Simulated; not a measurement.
Computed paths: interstitial Rb in RbCl (Fm-3m), charge state +1

Defect migration in RbCl (Fm-3m): interstitial Rb, charge state +1. Method: PBE, PAW (plane waves to 420 eV).

Settings: 64 host sites, the relaxed PBE lattice, the Γ point alone, smearing 0.01 eV, spin-restricted, no image-charge correction. No zero-point or tunnelling terms. The charge state is imposed; whether it is stable for some Fermi level was not computed. Sites that were not tried may lie lower.

Barriers: single points on a 2×2×2 k-point mesh shifted by half a step at the bands' geometries.

```
Route                                       Start site over the lowest site run (eV)  Hop (Å)  Forward barrier (eV)  Backward barrier (eV)       Neighbours at the start      Neighbours at the saddle                         Saddle order  Forward, on the band's own sampling (eV)
------------------------------------------  ----------------------------------------  -------  --------------------  ---------------------  ----------------------------  ----------------------------  -----------------------------------  ----------------------------------------
a concerted move, in which Rb travels most                                      0.00     3.34                  0.50                   0.50  4 Cl at 2.99; 4 Rb at 3.44 Å  2 Cl at 2.91; 2 Rb at 3.25 Å  inconclusive, on a symmetry element                                      0.48
```

Paths come from nudged elastic bands with a climbing image.  A band can be held on a symmetry element, so unchecked saddle points there may be too high.

The whole set of runs took very roughly 1.0 core-hours.
